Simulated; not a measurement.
Start from GaCo in the CsCl type structure (space group Pm-3m, No. 221; not spin-polarised; relaxed with 0.1 eV smearing).

```
GaCo
1.0
    2.84068     0.00000     0.00000
    0.00000     2.84068     0.00000
    0.00000     0.00000     2.84068
Ga Co
1 1
Direct
  0.50000   0.50000   0.50000
  0.00000   0.00000   0.00000
```

Cartesian axes are those of the cell as printed.

Method: PBEsol/PAW, no spin-orbit coupling.

It is then changed as follows: strain tensor (xx, yy, zz, yz, xz, xy) = (+1.47, +1.91, +0.59, +1.72, +1.05, +0.36) %, atoms relaxed at fixed cell.

What happens to the energy relative to the base and stress?

The energy increases by 17 meV/atom; the stress (xx, yy, zz, yz, xz, xy; compression positive) is (-6.9, -7.2, -6.3, -3.4, -2.0, -0.4) GPa.

Stability against distortions was not tested. Starting moments died away, wholly or in part, for the base; another magnetic solution may exist. The final runs are not spin-polarised.
